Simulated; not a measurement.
```
CELL_PARAMETERS angstrom
      0.00000    -6.05069    -4.67873
     -5.24081     3.03012    -4.68478
      5.24081     3.03012    -4.68478
ATOMIC_POSITIONS crystal
  Ir 0.35329 0.35125 0.84743
  Ir 0.35108 0.84979 0.34874
  Ir 0.84951 0.34797 0.35290
  Ir 0.84746 0.85132 0.85136
  Ir 0.65399 0.65219 0.15431
  Ga 0.64243 0.14096 0.64259
  Ir 0.14901 0.65032 0.65046
  Ir 0.15110 0.15038 0.14844
  Ir 0.14892 0.15126 0.65021
  Ir 0.14671 0.65257 0.14875
  Ir 0.65049 0.14710 0.15203
  Ir 0.65254 0.64864 0.64868
  Ga 0.85757 0.85741 0.35904
  Ir 0.84601 0.34569 0.84781
  Ir 0.35099 0.84954 0.84968
  Ir 0.34890 0.35156 0.34962
  O  0.75000 0.90321 0.59679
  O  0.75000 0.39892 0.10108
  O  0.25046 0.90029 0.09965
  O  0.24954 0.40035 0.59971
  O  0.25000 0.10125 0.39875
  O  0.25000 0.60143 0.89857
  O  0.74412 0.10026 0.89897
  O  0.75588 0.60103 0.39974
  O  0.89832 0.09585 0.25304
  O  0.89926 0.59922 0.75127
  O  0.40421 0.10285 0.74671
  O  0.39995 0.60151 0.24923
  O  0.09949 0.90052 0.75056
  O  0.09943 0.40051 0.24919
  O  0.60375 0.89758 0.25524
  O  0.60204 0.39776 0.74524
  O  0.09579 0.75329 0.39715
  O  0.10005 0.25077 0.89849
  O  0.60074 0.74873 0.90078
  O  0.60168 0.24696 0.40415
  O  0.89625 0.24476 0.60242
  O  0.89796 0.75476 0.10224
  O  0.40057 0.25081 0.09949
  O  0.40051 0.74944 0.59948
```

Levels used, each named beside its values: PBE (plane waves to 420 eV, PAW); PBE with spin-orbit coupling (plane waves to 420 eV, PAW). Geometries and values that name no level are of the first. Values not marked SOC have no spin–orbit coupling; PBE gaps are too small against experiment. Its k-point mesh 3×3×3, Fermi–Dirac width 0.01 eV.

Problem. Give the composition and order of this alloy cell, and its volume, bond lengths and gap.

Solution. A 40-atom cell of (Ga,Ir)2O3 started in the corundum structure, site fractions Ga 0.125, Ir 0.875, short-range order -0.14 among the nearest mixed sites of the first mixed sublattice (0 is random, a negative value favours unlike neighbours), space group C2 at the end.
The volume per atom comes out as 11.14 Å³. The Ir–O bonds (within 1.22 times the sum of covalent radii) comes out as 2.091 Å on average, from 2.055 to 2.134 (84), the Ga–O bonds (within 1.22 times the sum of covalent radii) is 2.068 Å on average, from 1.974 to 2.160 (12). Both kinds of cation have six oxygen neighbours on average, as in corundum. The PBE gap over the mesh and the high-symmetry lines of the zone is 0.68 eV and the PBE+SOC gap over the mesh and listed points off it is 0.64 eV.
